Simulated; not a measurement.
A structure of TiSe2 on PtS2 (PtS2 octahedral (1T); TiSe2 octahedral (1T); facing Se atop S, which symmetry holds and which is mostly a maximum against sliding; layers strained to one cell) off equilibrium:

```xyz
6
Lattice="3.5413 0.0000 0.0000 -1.7707 3.0669 0.0000 0.0000 0.0000 26.6600" Properties=species:S:1:pos:R:3 pbc="T T T"
S      1.7707     1.0223     9.0000
Pt     0.0000     0.0000    10.2300
S      0.0000     2.0446    11.4600
Se     0.0000     2.0446    14.5600
Ti     0.0000     0.0000    16.1100
Se     1.7707     1.0223    17.6600
```

Computed with PBE+D3(BJ) (plane waves to 420 eV, PAW). Spin–orbit coupling is left out; the runs are not spin-polarised. Its k-point mesh 15×15×1, Fermi–Dirac width 0.05 eV. A dipole correction is on.

Task: What forces act on the atoms (eV/Å, in the order given)?

Result: 
```csv
atom,Fx,Fy,Fz
S1,0.000,0.000,-0.160
Pt2,0.000,0.000,0.017
S3,0.000,0.000,-0.162
Se4,0.000,0.000,0.529
Ti5,0.000,0.000,-0.181
Se6,0.000,0.000,-0.042
```
